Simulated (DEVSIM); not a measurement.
Structure: Ru/Ta2O5/p-InP capacitor, at 250 K.

```tsv
layer (left to right)	material	thickness (nm)	Na (cm⁻³)
1	Ta2O5	18.0	-
2	InP	8500	5.4e15
```

Metal gate on the left, work function 4.7 eV. Fixed charge at the semiconductor interface 2.8e10 cm⁻² (in units of +e); no interface traps.

The device is made up for the run: typed textbook-type constants, with dimensions and the other settings drawn at random. Values at 300 K; Nc and Nv go as T^1.5, mobilities as T to minus their exponent, the gap by Varshni's rule with the affinity fixed.

| parameter | Ta2O5 | InP |
|---|---|---|
| gap (eV) | 4.4 | 1.344 |
| affinity (eV) | 3.3 | 4.38 |
| permittivity | 24 | 12.5 |
| Nc (cm⁻³) | - | 5.7e17 |
| Nv (cm⁻³) | - | 1.1e19 |
| Varshni α (eV/K) | - | 0.000363 |
| Varshni β (K) | - | 162 |

Model (solved in DEVSIM): 1D Poisson equation in equilibrium, Boltzmann statistics, complete ionisation; no quantum confinement or tunnelling. Metal contacts follow the ideal Schottky-Mott rule: no Fermi-level pinning, no interface dipoles.

The temperature was swept, all else fixed.

| temperature (K) | threshold voltage (band bending 2φF) (V) | minimum of the low-frequency capacitance (μF/cm²) | flat-band voltage (V) |
|---|---|---|---|
| 250 | 0.26 | 0.0223 | -0.89 |
| 300 | 0.23 | 0.0231 | -0.83 |
| 350 | 0.20 | 0.0246 | -0.77 |
| 400 | 0.18 | 0.0266 | -0.72 |
| 450 | 0.14 | 0.0285 | -0.66 |
| 500 | 0.11 | 0.0315 | -0.60 |

From the first row to the last the threshold voltage (band bending 2φF) goes from 0.26 to 0.11. From the first row to the last the minimum of the low-frequency capacitance goes from 0.0223 to 0.0315.
